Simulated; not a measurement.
For L1₀ (CuAu-type) TiAl, revPBE (PAW) gives:

* **equilibrium lattice constant a**: 2.840 Å
* **c axis length**: 4.098 Å
* **bulk modulus**: 109 GPa
* **cohesive energy**: 4.42 eV/atom
* **elastic constant C44**: 108 GPa
* **Voigt–Reuss–Hill shear modulus**: 68.1 GPa
* **formation enthalpy**: -0.401 eV/atom

Task: What does r²SCAN+rVV10 (PAW) give for the same quantities?

Result: 
- lattice constant a: 2.807 Å (drops by 1.2 %)
- lattice parameter c: 4.054 Å (falls by 1.1 %)
- bulk modulus: 123 GPa (grows by 13 %)
- cohesive energy: 4.77 eV/atom (increases by 0.35 eV/atom)
- elastic constant C44: 127 GPa (increases by 18 %)
- Voigt–Reuss–Hill shear modulus: 79.1 GPa (increases by 16 %)
- formation enthalpy: -0.452 eV/atom (moves by -0.051 eV/atom)

For comparison: lattice constant a 2.826 Å (measured, temperature not stated, no zero-point or thermal correction, P4/mmm two-atom cell, a_fct/√2; as tabulated in Zope and Mishin (2003), arXiv:cond-mat/0306298); lattice parameter c 4.077 Å (measured, temperature not stated, not corrected to a static lattice; as tabulated in Zope and Mishin (2003), arXiv:cond-mat/0306298); cohesive energy 4.51 eV/atom (measured, temperature not stated, not corrected to a static lattice; as tabulated in Zope and Mishin (2003), arXiv:cond-mat/0306298); elastic constant C44 109 GPa (measured, 0 K, extrapolated to 0 K, Ti-56 at.% Al crystal; axes of the face-centred tetragonal cell; as tabulated in Qi et al. (2023), arXiv:2305.11825); formation enthalpy -0.38 eV/atom (measured, temperature not stated, no zero-point or thermal correction; as tabulated in Zope and Mishin (2003), arXiv:cond-mat/0306298).

Changes are worked out from the printed values.

Unless a cell is named, each level is at its own relaxed cell (revPBE 16.53, r²SCAN+rVV10 15.97 Å³/atom).

The crystal itself was run without spin with revPBE, r²SCAN+rVV10; a magnetic state was not tried in these runs. The cohesive energies refer to spin-polarised free atoms, with Ti in different states: a moment of 2 μB (triplet, as in the real atom's ground state) with revPBE, but 4 μB (quintet) with r²SCAN+rVV10. Their difference therefore includes this change of atomic state.

The program's density-functional and Hartree–Fock values are scalar-relativistic unless marked +SOC, with PAW data made under PBE.
